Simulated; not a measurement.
A 54-atom cell of Au on the Mo site in bcc Mo, charge 0, off equilibrium (a step of a relaxation). All values below come from PBE, PAW (plane waves to 420 eV). 4×4×4 shifted k-points, no spin polarisation. The relaxation began from host sites. No random moves were made, so the site's symmetry is held.

```
54
Lattice="9.482 0.000 0.000 0.000 9.482 0.000 0.000 0.000 9.482" Properties=species:S:1:pos:R:3 pbc="T T T"
Au     0.000     0.000     0.000
Mo     1.580     1.580     1.580
Mo     0.000     0.000     3.161
Mo     1.580     1.580     4.741
Mo     0.000     0.000     6.322
Mo     1.580     1.580     7.902
Mo     0.000     3.161     0.000
Mo     1.580     4.741     1.580
Mo     0.000     3.161     3.161
Mo     1.580     4.741     4.741
Mo     0.000     3.161     6.322
Mo     1.580     4.741     7.902
Mo     0.000     6.322     0.000
Mo     1.580     7.902     1.580
Mo     0.000     6.322     3.161
Mo     1.580     7.902     4.741
Mo     0.000     6.322     6.322
Mo     1.580     7.902     7.902
Mo     3.161     0.000     0.000
Mo     4.741     1.580     1.580
Mo     3.161     0.000     3.161
Mo     4.741     1.580     4.741
Mo     3.161     0.000     6.322
Mo     4.741     1.580     7.902
Mo     3.161     3.161     0.000
Mo     4.741     4.741     1.580
Mo     3.161     3.161     3.161
Mo     4.741     4.741     4.741
Mo     3.161     3.161     6.322
Mo     4.741     4.741     7.902
Mo     3.161     6.322     0.000
Mo     4.741     7.902     1.580
Mo     3.161     6.322     3.161
Mo     4.741     7.902     4.741
Mo     3.161     6.322     6.322
Mo     4.741     7.902     7.902
Mo     6.322     0.000     0.000
Mo     7.902     1.580     1.580
Mo     6.322     0.000     3.161
Mo     7.902     1.580     4.741
Mo     6.322     0.000     6.322
Mo     7.902     1.580     7.902
Mo     6.322     3.161     0.000
Mo     7.902     4.741     1.580
Mo     6.322     3.161     3.161
Mo     7.902     4.741     4.741
Mo     6.322     3.161     6.322
Mo     7.902     4.741     7.902
Mo     6.322     6.322     0.000
Mo     7.902     7.902     1.580
Mo     6.322     6.322     3.161
Mo     7.902     7.902     4.741
Mo     6.322     6.322     6.322
Mo     7.902     7.902     7.902
```

**Question.** Which atoms (counted from 1) feel the largest forces, and how much energy is released by the end of this relaxation?

**Answer.** 
```csv
atom,Fx,Fy,Fz,size (eV/Å)
Mo2,0.65,0.65,0.65,1.13
Mo6,0.65,0.65,-0.65,1.13
Mo14,0.65,-0.65,0.65,1.13
Mo18,0.65,-0.65,-0.65,1.13
Mo50,-0.65,-0.65,0.65,1.13
Mo54,-0.65,-0.65,-0.65,1.13
Mo42,-0.65,0.65,-0.65,1.13
Mo38,-0.65,0.65,0.65,1.13
```
Relaxation lowers the energy by 0.32 eV.
